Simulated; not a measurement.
For Pd2Al3 (P-3m1, No. 164, 5 atoms in the cell; start mp-10901), PBEsol (plane waves, PAW) gives:

```
Quantity                               Value
------------------------------  ------------
equilibrium lattice constant a       4.204 Å
lattice parameter c                  5.152 Å
bulk modulus                         140 GPa
cohesive energy                 4.85 eV/atom
```

What does r²SCAN (plane waves, PAW) give for the same quantities?


- lattice constant a: 4.215 Å (rises by 0.3 %)
- lattice parameter c: 5.165 Å (increases by 0.3 %)
- bulk modulus: 141 GPa (is nearly the same)
- cohesive energy: 4.60 eV/atom (decreases by 0.25 eV/atom)

Changes are worked out from the printed values.

Unless a cell is named, each level is at its own relaxed cell (PBEsol 15.77, r²SCAN 15.89 Å³/atom).

The crystal itself was run without spin with PBEsol, r²SCAN; a magnetic state was not tried in these runs.

Caveats: the bulk modulus is −V dP/dV from two relaxed cells at ±2 % in volume (PBEsol, r²SCAN); the relaxation could not lower the start's symmetry, so the cell can be a saddle point above a distorted one (PBEsol, r²SCAN). The program's density-functional and Hartree–Fock values are scalar-relativistic unless marked +SOC, with PAW data made under PBE.

A start named mp-… is a Materials Project structure, which need not be a measured phase.
